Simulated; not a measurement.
Consider SrHfO₃ in the cubic perovskite structure (space group Pm-3m, No. 221; a = 4.106 Å). Axes: x, y, z lie along the cube axes.

Perturbation: a pure shear with ε_xy = ε_yx = -0.0256, atoms relaxed at fixed cell.

Levels (PAW): PBEsol (420 eV, no SOC); PBEsol+SOC (420 eV, with spin-orbit coupling).

The geometry is relaxed with PBEsol.

```
Item                          Result
--------------------------  --------
PBEsol band gap              3.48 eV
PBEsol pressure             1.0 kbar
PBEsol smallest direct gap   3.58 eV
```

### Question
What does PBEsol+SOC give at this geometry for the band gap, pressure and smallest direct gap?

### Answer
The band gap drops by 0.05 eV to 3.43 eV; the pressure shrinks by 1.8 kbar to -0.8 kbar; the smallest direct gap drops by 0.11 eV (3.58 eV → 3.47 eV).

Single points use the geometry relaxed with PBEsol. Differences between runs with and without spin-orbit coupling are approximate. Spin-orbit coupling, missing from the scalar runs, can matter with Hf. The cells carry an imposed strain or load. Whether these cells are dynamically stable was not tested. Many cubic perovskites are stable only at high temperature; tilts and polar distortions were not tested.
